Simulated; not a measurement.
# Re with two functionals, pressure −1 GPa

Consider Re in the hcp (Mg type) structure (space group P6_3/mmc, No. 194; a = 2.7752 Å, c = 4.4830 Å).

(Cell as relaxed with PBE.)

Levels (PAW, earlier PAW set): PBE (420 eV, scalar-relativistic without spin-orbit coupling); r2SCAN (500 eV, without spin-orbit coupling).

Each level relaxes its own structure.

```csv
base,PBE,r2SCAN
volume per atom,14.95 Å³,14.70 Å³
lattice parameter a,2.775 Å,2.758 Å
band gap,zero,zero
```

Now apply this change: hydrostatic tension (pressure −1 GPa).

```json
[
 {"quantity": "shortest interatomic distance", "PBE": "2.758 Å", "r2SCAN": "…"},
 {"quantity": "c/a ratio", "PBE": "1.615", "r2SCAN": "…"},
 {"quantity": "band gap", "PBE": "zero", "r2SCAN": "…"}
]
```

Q: Predict the r2SCAN column.

A: 
- shortest interatomic distance, r2SCAN: 2.743 Å
- c/a ratio, r2SCAN: 1.618
- band gap, r2SCAN: zero

PBE's shortest interatomic distance lies 0.0144 Å above r2SCAN's (0.5 %); PBE's c/a ratio lies 0.003 below r2SCAN's; the two agree on the band gap. Neither level is exact; r2SCAN is the comparison here, not a measurement.

Load acts through the strain it causes; cell and atoms are relaxed under it. Stability against distortions was not tested. The final runs are not spin-polarised.
